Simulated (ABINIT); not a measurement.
Worked example: self-consistent single point of a (100) slab of LiI (cut from a parent of space group no. 225; 4 atoms in the cell) in ABINIT.

Method: PBE, PAW (JTH v2.0 PBE PAW) (plane waves; ABINIT).

```
CELL_PARAMETERS angstrom
      4.27807     0.00000     0.00000
     -4.27807     4.27807     0.00000
      0.00000     0.00000    17.02501
ATOMIC_POSITIONS crystal
  I  0.00000 0.00000 0.41116
  I  0.00000 0.50000 0.58884
  Li 0.00000 0.00000 0.58884
  Li 0.00000 0.50000 0.41116
```

Reference input (self-consistent single point, DFT, PBE, plane waves, PAW (JTH v2.0 PBE PAW)): pseudos = [I.GGA_PBE-JTH.xml, Li.GGA_PBE-JTH.xml]; ecut = 20 Ha; pawecutdg = 40 Ha; occopt = 3; tsmear = 0.05 eV; ngkpt = 4 4 1; nshiftk = 1; shiftk = 0 0 0; potentials = JTH v2.0 PBE PAW; nband = 15; kptopt = 1; nstep = 100. This run's input differs from it in these lines:

```diff
@@ -17,4 +17,4 @@
          0.0000000000    0.5000000000    0.4111600000
-ecut 20
-pawecutdg 40
+ecut 12
+pawecutdg 24
 occopt 3
```

Output, abridged:

```
--- !BeginCycle
solver: {iscf: 17, nstep: 100, nline: 4, wfoptalg: 10, }
tolerances: {tolvrs: 1.00E-08, }
...

     iter   Etot(hartree)      deltaE(h)  residm     nres2
 ETOT  1  -38.540544177218    -3.854E+01 1.210E-01 7.052E-01
 ETOT  2  -38.539010283594     1.534E-03 9.460E-03 1.574E-01
 ETOT  3  -38.537157914877     1.852E-03 4.337E-04 6.671E-02
 ETOT  4  -38.536402295883     7.556E-04 5.300E-04 8.076E-03
 ETOT  5  -38.536255348413     1.469E-04 7.141E-04 2.574E-03
   [... 8 lines left out ...]
 ETOT 14  -38.535993769240    -1.152E-05 2.160E-05 2.247E-06
 ETOT 15  -38.536007698207    -1.393E-05 1.113E-04 2.989E-08
 ETOT 16  -38.536007865466    -1.673E-07 2.727E-05 1.715E-08
 ETOT 17  -38.536008018507    -1.530E-07 4.135E-06 7.071E-10
 At SCF step   17       nres2   =  7.07E-10 < tolvrs=  1.00E-08 =>converged.

 Cartesian components of stress tensor (hartree/bohr^3)
  sigma(1 1)=  2.80442265E-05  sigma(3 2)=  0.00000000E+00
  sigma(2 2)=  2.80442264E-05  sigma(3 1)=  0.00000000E+00
  sigma(3 3)=  1.45559451E-05  sigma(2 1)=  1.26705759E-14

 ----iterations are completed or convergence reached----

 reduced coordinates (array xred) for    4 atoms
       0.000000000000      0.000000000000      0.411160000000
       0.000000000000      0.500000000000      0.588840000000
       0.000000000000      0.000000000000      0.588840000000
       0.000000000000      0.500000000000      0.411160000000
 cartesian forces (eV/Angstrom) at end:
    1     -0.00000000000000    -0.00000000000000    -0.17166862015688
   [... lines left out ...]
 Fermi (or HOMO) energy (hartree) =  -0.11806   Average Vxc (hartree)=  -0.13007
   [... lines left out ...]
'-kT*entropy'       :  1.56799115441595E-15
total_energy        : -3.85359931318273E+01
total_energy_eV     : -1.04861770153648E+03
...

-Cartesian components of stress tensor (GPa)         [Pressure= -6.9281E-01 GPa]
- sigma(1 1)=  8.25089490E-01  sigma(3 2)=  0.00000000E+00
- sigma(2 2)=  8.25089489E-01  sigma(3 1)=  0.00000000E+00
- sigma(3 3)=  4.28250617E-01  sigma(2 1)=  3.72781150E-10

 Calculation completed.
```

The run converged in 17 iterations, but only in the self-consistent cycle: the lowered cutoff leaves the stress unconverged. With the reference input's 20 Ha, sigma(1 1) is 0.66 GPa instead of 0.83 GPa, and sigma(3 3) is 0.26 GPa instead of 0.43 GPa. 

The starting cell has typed, rounded lattice constants, without a prior relaxation at this level. The slab is cut from that crystal, and its faces are unrelaxed. Its lattice was rescaled by up to half a per cent. Spin polarisation is off, which suits this closed-shell ionic compound; a gap of a slab can lie between surface states.

These are the values that this program gave, and no reference: the one-centre exchange-correlation terms come from a truncated expansion.

Cost on one core of a shared machine: roughly 30 s.
